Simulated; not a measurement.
**HgO (P3₂21, No. 154, 6 atoms in the cell; start mp-1077107; a measured phase of this formula has another space group)**

These are PBEsol (plane waves, PAW) values and carry that method's errors.

Settings: plane-wave cutoff 520 eV, 12×12×4 k mesh (along the axes of the cell as run), Fermi–Dirac smearing 0.01 eV, scalar-relativistic PAW data made under PBE.

Cell (relaxed at this level):

```
CELL_PARAMETERS angstrom
      3.61493     0.00000     0.00000
     -1.80747     3.13062     0.00000
      0.00000     0.00000     8.74279
ATOMIC_POSITIONS crystal
  Hg 0.76606 0.76606 0.00000
  Hg 0.23394 0.00000 0.66667
  Hg 0.00000 0.23394 0.33333
  O  0.45032 0.45032 0.50000
  O  0.54968 0.00000 0.16667
  O  0.00000 0.54968 0.83333
```

```
Property                            Value
------------  ---------------------------
band gap      1.44 eV (on the SCF k mesh)
bulk modulus                     31.9 GPa
```

Note: the relaxation could not lower the start's symmetry, so the cell can be a saddle point above a distorted one; the bulk modulus is −V dP/dV from two relaxed cells at ±2 % in volume.

Spin–orbit coupling is not included.

Static lattice: no zero-point or thermal effects.

A start named mp-… is a Materials Project structure, which need not be a measured phase.

The program is an electronic-structure code.
